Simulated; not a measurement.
```xyz
28
Lattice="4.0777 0.0000 0.0000 0.0000 4.0777 0.0000 0.0000 0.0000 41.3770" Properties=species:S:1:pos:R:3 pbc="T T T"
Mg     0.0000     0.0000     0.0924
S      2.0388     0.0000     1.4935
Mg     2.0388     2.0388     2.8944
S      0.0000     2.0388     4.2950
Mg     0.0000     0.0000     5.6956
S      2.0388     0.0000     7.0963
Mg     2.0388     2.0388     8.4970
S      0.0000     2.0388     9.8976
Mg     0.0000     0.0000    11.2982
S      2.0388     0.0000    12.6992
Mg     2.0388     2.0388    14.1003
S      0.0000     2.0388    15.4877
Cd     0.0000     0.0000    17.0294
S      2.0388     0.0000    18.5658
Cd     2.0388     2.0388    20.1020
S      0.0000     2.0388    21.6384
Cd     0.0000     0.0000    23.1751
S      2.0388     0.0000    24.7117
Cd     2.0388     2.0388    26.2483
S      0.0000     2.0388    27.7848
Cd     0.0000     0.0000    29.3213
S      2.0388     0.0000    30.8580
Cd     2.0388     2.0388    32.3945
S      0.0000     2.0388    33.9312
Cd     0.0000     0.0000    35.4677
S      2.0388     0.0000    37.0039
Cd     2.0388     2.0388    38.5402
S      0.0000     2.0388    40.0819
```

Methods: PBE (plane waves to 420 eV, PAW); HSE06 (plane waves to 420 eV, PAW). Geometries and values that name no level are of the first. Scalar-relativistic, without spin–orbit coupling; PBE gaps are too small against experiment. Its k-point mesh 6×6×1, Fermi–Dirac width 0.01 eV. HSE06 ran on meshes of its own (5×5×4, 5×5×3); its edges and gaps are taken over the mesh and over extra points off it, mostly where PBE has its edges.

Task: This cell holds two materials in layers. Name them, and give its gap and band alignment.

Result: A (001) superlattice of 6 double layers of MgS and 8 of CdS (both in the zinc blende type), in-plane lattice that of Ge; the cell holds Mg6S14Cd8 (MgS and CdS held in this type, which need not be the stable form). Offsets are the edge of CdS less that of MgS.
- strain of bulk MgS held on this lattice, in plane and along the normal = +1.20 %, then -1.73 %
- strain of bulk CdS held on this lattice, in plane and along the normal = -2.68 %, then +3.72 %
- PBE gap of the superlattice over the mesh and listed points off it = 1.27 eV
- valence offset, CdS less MgS (PBE) = +0.78 eV
- valence offset, CdS less MgS (HSE06 edges on the PBE line-up) = +0.86 eV
